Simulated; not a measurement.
Base system: ZnSe in the zinc blende structure (space group F-43m, No. 216; a = 5.633 Å). Axes: x, y, z lie along the cube axes.

The values are results of Kohn–Sham DFT with the PBEsol functional, run with PAW and 420 eV plane waves, scalar-relativistic without spin-orbit coupling, not measurements.

Base values:

Valley order: Γ 1.24 eV; L along ⟨111⟩ 2.48 eV

Now apply this change: biaxial strain −1.00 %, plane normal [001], relaxed out of plane (Cartesian); in-plane vectors clamped, the third vector and the atoms free.

Task: Estimate the effect on the ratio −ε⊥/ε∥.

Result: The ratio −ε⊥/ε∥ amounts to 1.19.

Task: What happens to the valley order?

Result: The valley order (the lowest conduction-band minima on the path, energy above the VBM, named in the base's zone) changes from Γ 1.24 eV; L along ⟨111⟩ 2.48 eV to Γ 1.24 eV; L along [111] 2.46 eV. Higher valleys, such as those at X, are left out.

The levels and masses belong to the bands next to the band gap. Stability against distortions was not tested.
